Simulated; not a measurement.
We consider ScCl₃ (R-3, No. 148), described by PBE (plane waves, PAW).

Run with plane-wave cutoff 500 eV, scalar-relativistic PAW data made under PBE.

Computed at the level's own relaxed cell.

Q: Estimate the volume per atom, lattice parameter a and c axis length that the calculation returns.

A: 
- volume per atom = 30.92 Å³/atom
- lattice parameter a = 6.489 Å
- c axis length = 20.348 Å

Note: the volume lies 18 % above that of the published cell; the cell has widely spaced layers and the level no dispersion term, so their spacing and the moduli can rest on weak binding.

The computed numbers hold no vibrational or temperature effects.
